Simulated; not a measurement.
```
CELL_PARAMETERS angstrom
      3.86788     0.00000    -0.02053
     -0.00025     5.46950    -0.08243
      0.15831     1.82073    30.20479
ATOMIC_POSITIONS crystal
  Si 0.70548 0.44178 0.10260
  Si 0.20550 0.69173 0.09361
  Si 0.20544 0.80685 0.01502
  Si 0.70561 0.28050 0.03312
  Si 0.70556 0.40163 0.22662
  Si 0.20556 0.65163 0.22344
  Si 0.20548 0.91805 0.15912
  Si 0.70548 0.16281 0.16356
  Si 0.70564 0.36935 0.35484
  Si 0.20563 0.61627 0.35039
  Si 0.20561 0.88652 0.28733
  Si 0.70560 0.13488 0.29053
  Si 0.70539 0.18543 0.49892
  Si 0.20564 0.66867 0.48081
  Si 0.20575 0.86472 0.41134
  Si 0.70571 0.11016 0.42033
  Mo 0.70532 0.12426 0.68715
  Mo 0.70527 0.62305 0.68628
  Pt 0.70528 0.14765 0.59186
  Pt 0.70530 0.64796 0.58922
  Pt 0.20527 0.38639 0.64120
  Pt 0.20527 0.88421 0.64120
  Mo 0.20528 0.39351 0.54498
  Mo 0.20528 0.92235 0.54612
  Mo 0.70541 0.03742 0.96893
  Mo 0.70537 0.56685 0.96781
  Pt 0.70537 0.07865 0.87284
  Pt 0.70541 0.57645 0.87263
  Pt 0.20541 0.31428 0.92474
  Pt 0.20538 0.81508 0.92204
  Mo 0.20540 0.33824 0.82768
  Mo 0.20536 0.83937 0.82674
  Pt 0.20532 0.36217 0.73259
  Pt 0.20532 0.86260 0.73247
  Pt 0.70534 0.10014 0.78148
  Pt 0.70534 0.60057 0.78131
```

The first 16 atoms are the substrate (Si), the rest the film (MoPt2).

Methods: PBE (plane waves to 420 eV, PAW); r2SCAN (plane waves to 500 eV, PAW). Geometries and values that name no level are of the first. Spin–orbit coupling is left out; the runs are not spin-polarised; PBE gaps are too small against experiment. Its k-point mesh 8×6×1, Fermi–Dirac width 0.05 eV.

Question: Describe the bonding at the interfaces and give the barriers.

Answer: A periodic stack without vacuum, MoPt2 (0 0 1) on silicon (1 1 0) (film strained to the substrate, faces as cut): substrate slab Si16, film Mo8Pt12, surface cells [[0, -1], [1, 0]] and [[0, -1], [2, 0]], film strained by -2.7 and -1.6 %, faces Si/Si and Mo/Mo as cut (like faces can put a slab off its formula).
The interface area is 21.2 Å² and the period comes out as 30.23 Å. The gaps between the outermost planes at the two interfaces comes out as 1.39 and 1.39 Å and the Mo–Si contacts across the interfaces within 1.22 times the sum of covalent radii comes out as 12, mean 2.62 Å. The Pt–Si contacts across the interfaces within 1.22 times the sum of covalent radii is 2, mean 2.81 Å and the hole barrier (PBE) comes out as 0.12 eV. The electron barrier (PBE) is 0.49 eV. The hole barrier (r2SCAN on the PBE geometry) is 0.20 eV and the electron barrier (r2SCAN on the PBE geometry) is 0.60 eV.
